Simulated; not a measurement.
Start from Cu in the fcc (Cu type) structure (space group Fm-3m, No. 225; a = 3.630 Å; relaxed with 0.1 eV smearing). Axes: x, y, z lie along the cube axes.

Calculations: plane-wave PAW DFT at the PBE level (unnamed code 420 eV), spin-orbit coupling left out.

For the base:

```
Property           Result
---------------  --------
Volume per atom  11.96 Å³
```

It is then changed as follows: tensile biaxial strain of 0.42 % in the plane normal to [111], as in epitaxy on a mismatched substrate; the out-of-plane cell vector and the atoms relax.

Problem. What does the calculation give for the in-plane stress and volume per atom after the change?

Solution. The mean in-plane stress (compression positive) amounts to -1.1 GPa; the volume per atom goes up by 0.06 Å³, from 11.96 Å³ to 12.02 Å³.

Stability against distortions was not tested. The final runs are not spin-polarised.
